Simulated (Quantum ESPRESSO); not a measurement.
## Several settings converged on I (Cm, 4 atoms in the cell)

```yaml
crystal:
  lattice:
    - [2.40218, -3.64590, 0.00000]
    - [2.40218, 3.64590, 0.00000]
    - [0.00000, 0.00000, 9.81937]
  atoms:
    - { symbol: I, position: [0.84600, 0.84600, 0.88809] }
    - { symbol: I, position: [0.65400, 0.65400, 0.38300] }
    - { symbol: I, position: [0.34600, 0.34600, 0.61700] }
    - { symbol: I, position: [0.15400, 0.15400, 0.11700] }
```

Base method: PBE, PSlibrary ultrasoft (PBE) pseudopotentials (plane waves; Quantum ESPRESSO).

Base settings: ecutwfc = 40 Ry; ecutrho = 240 Ry; occupations = smearing; smearing = fermi-dirac; degauss = 0.00147 Ry; potentials = {I: I.pbe-n-rrkjus_psl.1.0.0.UPF}; K_POINTS = automatic 3 3 1 0 0 0; conv_thr = 1e-08 Ry; mixing_beta = 0.7.

The count of work is k-points × plane waves × bands × iterations; it is no time. Core times come from one kind of shared machine, to one figure; runs under 30 s give none.

**Shifted k-point meshes**

Only quantities that move along the ladder and can be compared are tabulated.

```tsv
K_POINTS	free energy less the last step's (meV/atom)	pressure (GPa)	largest difference of a force vector from the last step's (eV/Å)	count of work / last	core time / last (rough)
automatic 2 2 1 1 1 1	36.22	1.27	0.432	0.0029	–
automatic 3 3 1 1 1 1	37.29	1.45	0.110	0.0058	–
automatic 3 3 2 1 1 1	-0.92	1.15	0.030	0.0087	–
automatic 5 5 2 1 1 1	-1.24	1.15	0.010	0.022	0.04
automatic 7 7 3 1 1 1	0.04	1.17	0.000	0.064	0.07
automatic 9 9 4 1 1 1	0.00	1.17	0.000	0.13	0.1
automatic 11 11 5 1 1 1	0.00	1.17	0.000	0.25	0.2
automatic 18 18 8 1 1 1	0.00	1.17	0.000	1.0	1
```

Coarsest K_POINTS that holds the forces within 0.005 eV/Å of the last step, with all finer ones: automatic 7 7 3 1 1 1, at 0.064 of the last step's count of work and about 0.07 of the last step's time; the step before is off by 0.010 eV/Å.

Coarsest K_POINTS that holds the free energy within 0.5 meV/atom of the last step, with all finer ones: automatic 7 7 3 1 1 1, at 0.064 of the last step's count of work and about 0.07 of the last step's time; the step before is off by 1.2 meV/atom.

Coarsest K_POINTS that holds the pressure within 0.2 GPa of the last step, with all finer ones: automatic 3 3 2 1 1 1, at 0.0087 of the last step's count of work; the step before is off by 0.28 GPa.

**The width of Fermi-Dirac smearing**

The mesh stays at the base's, so the ladder's end is converged at best in this setting alone.

Only quantities that move along the ladder and can be compared are tabulated; the gap is left out on so coarse a mesh.

```csv
degauss,free energy less the last step's (meV/atom),pressure (GPa),largest difference of a force vector from the last step's (eV/Å)
0.073499 Ry,-812.03,5.85,1.662
0.036749 Ry,-135.23,2.39,0.556
0.0147 Ry,-3.59,0.86,0.042
0.0073499 Ry,0.00,0.77,0.000
```

Widest degauss that holds the forces within 0.02 eV/Å: not settled: the last two steps still differ by 0.042 eV/Å, over half the tolerance, so the ladder does not show it.

Widest degauss that holds the pressure within 1 GPa of the last step, with all finer ones: 0.0147 Ry; the step before is off by 1.6 GPa.

Widest degauss that holds the free energy within 5 meV/atom: not settled: the last two steps still differ by 3.6 meV/atom, over half the tolerance, so the ladder does not show it.

On the base run: the starting cell has typed, rounded lattice constants, without a prior relaxation at this level. Its lattice was rescaled by up to half a per cent. One atom was moved a little off its site on purpose.
